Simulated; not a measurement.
A user runs the unnamed code on GeS (Pnma, 8 atoms in the cell) and asks whether the run is sound. The aim is a self-consistent single point with DFT, PBE, plane waves, default PAW files.

Cell that was meant: a = 10.8789 Å, b = 3.6359 Å, c = 4.5643 Å, α = 90.00°, β = 90.00°, γ = 90.00°.

Part of the input:

Unnamed-code input:
```yaml
  xc: pbe
  pseudopotentials: { kind: paw }
scf:
  occupations: { method: gaussian, width: 0.1 Ry }
output:
  forces: true
  eigenvalues: true
```

Output, abridged:

```
WARN basis.ecutwfc = 420 eV, the default
WARN dft: RAYON_NUM_THREADS=1 ignored (pool sized by the plan → 1); use --threads N
   [... lines left out ...]
Bands: 58, of which v1, the nominal top of the filled ones, is band 40 counted from 1 (39 counted from 0)
Symmetry: 8 space group operations
Space group: Pnma (ITA 62), of the structure as read, at distance tolerance 5.7e-5 Å
k-points: 12 of 24
Initial density: superposition of atomic densities (neutral atoms: chi_scale 0, normalization atom), corrected by the library's trained network
Initial wavefunctions: pseudopotential atomic-orbital guess
Eigensolver: davidson
Functional: x = pbe(κ = 0.804, μ = 0.2195149727645171), c = pbe(β = 0.06672455060314922)
SCF iter   1: F=—  HF=-20790.688344 eV  |F-HF|=—  |Δ(HF+E_count)|=         —  Δρ=3.41e-3  dr2=3.49e-2  ethr=1.77e-3  ⟨swp⟩=6.8  Hψ=2800  notcnv=0
all-band conjugate gradients solve this SCF's bands
preconditioner: auto → Kerker (q_TF=auto, 2.382 Å⁻¹)
SCF iter   2: F=—  HF=-20790.680462 eV  |F-HF|=—  |Δ(HF+E_count)|=   7.88e-3  Δρ=1.71e-3  dr2=8.12e-3  ethr=4.37e-5  ⟨swp⟩=1.2  Hψ=808  notcnv=0
   [... lines left out ...]
SCF iter   6: F=—  HF=-20790.679319 eV  |F-HF|=—  |Δ(HF+E_count)|=   1.89e-4  Δρ=3.00e-5  dr2=2.49e-6  ethr=4.14e-8  ⟨swp⟩=2.0  Hψ=1169  notcnv=0
SCF iter   7: F=—  HF=-20790.679321 eV  |F-HF|=—  |Δ(HF+E_count)|=   1.09e-6  Δρ=8.45e-6  dr2=1.79e-7  ethr=3.11e-9  ⟨swp⟩=3.0  Hψ=1462  notcnv=0
SCF iter   8: F=-20790.679321 eV  HF=-20790.679321 eV  |F-HF|=2.58e-10  |Δ(HF+E_count)|=   1.08e-7  Δρ=2.48e-6  dr2=1.75e-8  ethr=1.25e-10  ⟨swp⟩=8.2  Hψ=2462  notcnv=0
SCF 1 converged in 8 iterations: F = -20790.679321 eV  dr2 = 1.75e-8
Free energy (F): -20790.679321 eV
Internal energy: -20789.112654 eV  (E = F + TS)
E sigma→0 (E₀):  -20789.895987 eV
Entropy (-TS):   -1.566667 eV (-195.833 meV/atom)
Fermi energy:    7.028371 eV
--- Forces (eV/Å), atoms counted from 1 ---
  atom   1  Ge     0.12431839     0.00000000     0.08079375
  atom   2  Ge    -0.12431839    -0.00000000    -0.08079375
  atom   3  Ge    -0.12431839     0.00000000     0.08079375
  atom   4  Ge     0.12431839    -0.00000000    -0.08079375
  atom   5  S     -0.08821798    -0.00000000    -0.07700404
  atom   6  S      0.08821798     0.00000000     0.07700404
  atom   7  S      0.08821798    -0.00000000    -0.07700404
  atom   8  S     -0.08821798     0.00000000     0.07700404
--- Stress (GPa, compression-positive) ---
        0.331652       0.000000      -0.000000
        0.000000       0.648375      -0.000000
       -0.000000      -0.000000      -0.121486
  P = ⅓ Tr σ = 0.2862 GPa (2.862 kbar)
  The stress holds the Pulay correction. Without it, at fixed plane waves, as pw.x and ABINIT print it: P = 0.2690 GPa
```

Question: Is anything amiss in this input, and did it matter?

Answer: The run is not sound. The fault is a smearing width that is far too large. A width of many tenths of an electronvolt moves electrons far across the Fermi level or the gap, and the free energy and its derivatives carry a large smearing term. To fix it, use a width small against the gap or band features. The run converged in 8 iterations without an error; against the sound input the free energy goes down by 51.1 meV/atom, the pressure hardly changes (0.20 to 0.29 GPa) and the largest force goes from 0.059 to 0.148 eV/Å.

An input that runs soundly differs in these lines (not the only fix; some lines may just follow from the change or write a value another way):
```diff
-  occupations: { method: gaussian, width: 0.1 Ry }
+  occupations: { method: fixed }
```

With that input, the run converged in 6 iterations: free energy E − TS (on the zero of these files) -20790.2707 eV; top of the valence band (on the code's own zero) 6.51 eV; gap on the k-point mesh 1.22 eV; pressure 0.20 GPa; largest force (vector length) 0.059 eV/Å (DFT, PBE, plane waves, default PAW files).

On the sound input: the starting cell comes from a database of computed structures (which also holds hypothetical and non-ambient phases and stackings), without a prior relaxation at this level. Its lattice was rescaled by a random factor within 2.5 % of one. The unnamed code's pressure includes its estimate of the finite-basis (Pulay) stress.
